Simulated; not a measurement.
# A computed series for ZnS: pressure series

Consider ZnS in the wurtzite structure (space group P6_3mc, No. 186).

```xyz
4
Lattice="3.7821 0.0000 0.0000 -1.8910 3.2754 0.0000 0.0000 0.0000 6.2078" Properties=species:S:1:pos:R:3 pbc="T T T"
Zn     1.8910     1.0918     6.2059
Zn     0.0000     2.1836     3.1020
S      1.8910     1.0918     3.8831
S      0.0000     2.1836     0.7792
```

Cell and atoms are relaxed at each pressure.

All numbers come from Kohn–Sham DFT with the PBEsol functional, run with PAW and 420 eV plane waves, scalar-relativistic without spin-orbit coupling.

Computed cases, in order: pressure −2 GPa; pressure −1 GPa; 0 GPa (base); pressure 1.8 GPa; pressure 4.2 GPa; pressure 9 GPa; pressure 18 GPa; pressure 30 GPa; pressure 45 GPa; pressure 60 GPa.

### Question
Between which two neighbouring cases does the gap turn between direct and indirect?

### Answer
Between pressure 18 GPa (2.85 eV, direct at Γ) and pressure 30 GPa (2.91 eV, indirect, Γ → L–M (33 % along)). The whole series: pressure −2 GPa: 2.04 eV, direct at Γ; pressure −1 GPa: 2.10 eV, direct at Γ; 0 GPa (base): 2.15 eV, direct at Γ; pressure 1.8 GPa: 2.25 eV, direct at Γ; pressure 4.2 GPa: 2.36 eV, direct at Γ; pressure 9 GPa: 2.56 eV, direct at Γ; pressure 18 GPa: 2.85 eV, direct at Γ; pressure 30 GPa: 2.91 eV, indirect, Γ → L–M (33 % along); pressure 45 GPa: 2.40 eV, indirect, Γ → K; pressure 60 GPa: 1.78 eV, indirect, Γ → K.

Load acts through the strain it causes; cell and atoms are relaxed under it. No phonon test of stability was made. Tetrahedral semiconductors of this kind turn to denser phases somewhere between about 1 and 50 GPa; those were not computed, so compressed cells here can lie past the real transition.
